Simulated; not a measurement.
Cell and atoms of amorphous Si64H8 on silicon (001): Atoms 1 to 63 are the crystal's; the lateral cell is the crystal's, and c was relaxed.

```
CELL_PARAMETERS angstrom
     11.60362     0.00000     0.00000
      0.00000    11.60362     0.00000
      0.00000     0.00000    20.66363
ATOMIC_POSITIONS crystal
  Si 0.15709 0.17864 0.01048
  Si 0.15431 0.50855 0.00955
  Si 0.16332 0.84126 0.01096
  Si 0.52641 0.14175 0.00529
  Si 0.48835 0.48279 0.01407
  Si 0.50454 0.81928 0.02312
  Si 0.82645 0.16847 0.99566
  Si 0.82186 0.50244 0.00262
  Si 0.83367 0.82949 0.00312
  Si 0.16444 0.00882 0.07442
  Si 0.15463 0.34238 0.07599
  Si 0.15979 0.67316 0.07568
  Si 0.51128 0.99134 0.08116
  Si 0.48686 0.31095 0.07144
  Si 0.49401 0.64900 0.08095
  Si 0.82859 0.00143 0.06606
  Si 0.81916 0.33197 0.06626
  Si 0.82785 0.66534 0.07125
  Si 0.99207 0.00271 0.13534
  Si 0.98350 0.33534 0.13647
  Si 0.99074 0.66797 0.13921
  Si 0.33492 0.00228 0.13819
  Si 0.32366 0.33361 0.13903
  Si 0.32521 0.66540 0.14211
  Si 0.67492 0.99610 0.14362
  Si 0.65624 0.32838 0.13575
  Si 0.66542 0.66140 0.14144
  Si 0.98776 0.16801 0.20171
  Si 0.98898 0.50035 0.20407
  Si 0.98855 0.83731 0.20313
  Si 0.32776 0.16781 0.20327
  Si 0.32642 0.49902 0.20652
  Si 0.32740 0.83538 0.20390
  Si 0.66307 0.16704 0.20478
  Si 0.66328 0.49375 0.20509
  Si 0.66583 0.82839 0.20791
  Si 0.15802 0.16341 0.26370
  Si 0.15598 0.49993 0.26906
  Si 0.15662 0.83596 0.26654
  Si 0.49395 0.17096 0.26918
  Si 0.49606 0.50119 0.27036
  Si 0.49382 0.83259 0.26963
  Si 0.82555 0.17214 0.27144
  Si 0.82779 0.50011 0.27344
  Si 0.82930 0.83542 0.27534
  Si 0.15262 0.00188 0.33239
  Si 0.15616 0.32698 0.32892
  Si 0.15587 0.67105 0.33294
  Si 0.48894 0.00190 0.33191
  Si 0.49571 0.33681 0.33732
  Si 0.49437 0.66658 0.33708
  Si 0.82108 0.00884 0.33879
  Si 0.82972 0.33463 0.34082
  Si 0.83031 0.66722 0.34010
  Si 0.99077 0.02538 0.40009
  Si 0.00098 0.31583 0.40083
  Si 0.99764 0.67093 0.40632
  Si 0.32191 0.99666 0.39584
  Si 0.32028 0.33206 0.39533
  Si 0.32168 0.66255 0.39868
  Si 0.64756 0.01138 0.40130
  Si 0.66083 0.34130 0.40610
  Si 0.66167 0.67481 0.40351
  Si 0.60605 0.97070 0.88551
  Si 0.18685 0.17577 0.63606
  Si 0.63999 0.17628 0.47125
  Si 0.32354 0.58082 0.74239
  Si 0.81765 0.51889 0.74226
  Si 0.77662 0.16241 0.80138
  Si 0.17244 0.98091 0.60950
  Si 0.32379 0.34464 0.86445
  Si 0.46262 0.17811 0.53561
  Si 0.93745 0.04717 0.77638
  Si 0.40869 0.75920 0.78057
  Si 0.55116 0.52132 0.56343
  Si 0.32363 0.49217 0.94799
  Si 0.67178 0.51111 0.47038
  Si 0.12082 0.69015 0.60716
  Si 0.92379 0.86618 0.72328
  Si 0.10823 0.84153 0.68216
  Si 0.88376 0.69733 0.78549
  Si 0.05685 0.48874 0.46003
  Si 0.34351 0.03392 0.66486
  Si 0.63094 0.17204 0.72191
  Si 0.49513 0.00860 0.59181
  Si 0.64532 0.49359 0.94379
  Si 0.45490 0.08407 0.75478
  Si 0.31394 0.16460 0.45917
  Si 0.68304 0.65122 0.78235
  Si 0.99765 0.35261 0.86905
  Si 0.82140 0.89800 0.53003
  Si 0.68061 0.15782 0.91302
  Si 0.23460 0.85617 0.76894
  Si 0.20243 0.03466 0.82040
  Si 0.65670 0.81391 0.94769
  Si 0.68011 0.05010 0.63527
  Si 0.54893 0.90915 0.77905
  Si 0.15995 0.32836 0.79609
  Si 0.30835 0.63390 0.63131
  Si 0.99360 0.85847 0.46917
  Si 0.00527 0.84233 0.93874
  Si 0.37576 0.67278 0.89515
  Si 0.32655 0.83033 0.46266
  Si 0.36212 0.14411 0.85008
  Si 0.20598 0.67606 0.82257
  Si 0.02657 0.01506 0.87721
  Si 0.35104 0.47885 0.56109
  Si 0.16451 0.83708 0.52994
  Si 0.64412 0.34750 0.86592
  Si 0.10902 0.15253 0.74258
  Si 0.58982 0.65644 0.88465
  Si 0.77830 0.87274 0.64465
  Si 0.49162 0.84071 0.52992
  Si 0.65921 0.84560 0.46641
  Si 0.33712 0.37347 0.72414
  Si 0.26659 0.49490 0.45731
  Si 0.42705 0.02301 0.93003
  Si 0.62411 0.77700 0.69905
  Si 0.99336 0.51096 0.93924
  Si 0.00205 0.18372 0.93736
  Si 0.34200 0.84281 0.95745
  Si 0.01777 0.67539 0.87327
  Si 0.34635 0.29731 0.61238
  Si 0.78360 0.10254 0.54168
  Si 0.47589 0.42164 0.80290
  Si 0.82418 0.35612 0.81065
  Si 0.49969 0.70117 0.61296
  H  0.60392 0.44261 0.61319
  H  0.79338 0.50989 0.49632
  H  0.88897 0.17499 0.55236
  H  0.61958 0.29321 0.69654
  H  0.26682 0.18226 0.97205
  H  0.81293 0.49859 0.67058
  H  0.19827 0.16524 0.49225
  H  0.01739 0.48722 0.52910
```

Computed with PBE, scalar-relativistic without spin-orbit coupling (plane waves to 420 eV, PAW).

The film was packed at random, melted and quenched on the CHGNet potential while the crystal's atoms were held, annealed with the faces free, and all was then relaxed with DFT. The hot cell started wider than the set density and was brought back towards it in steps. It is the lowest in DFT energy of 4 quenches. It is a model cell: composition and starting density were chosen by hand. No dispersion term was used.

Neighbours within Si-Si 2.70 Å, Si-H 1.72 Å, H-H 0.90 Å count as bonded.

Task: Which bonds join crystal and film, and how many per nm² of interface (two interfaces a cell)?

Result: Si-Si: 33 (12.3 per nm²), Si-H: 1 (0.4 per nm²).

Task: Give the coordination and bond lengths of the film's atoms.

Result: 
```json
{
  "Mean coordination of Si": "4.03 (2 with 3, 58 with 4, 4 with 5)",
  "Mean coordination of H": "1.00 (8 with 1)",
  "Mean Si-Si bond": "2.388 Å (spread 0.062 Å)",
  "Mean Si-H bond": "1.504 Å (spread 0.004 Å)",
  "Bond angle at Si": "mean 107.8°, spread 16.7°"
}
```
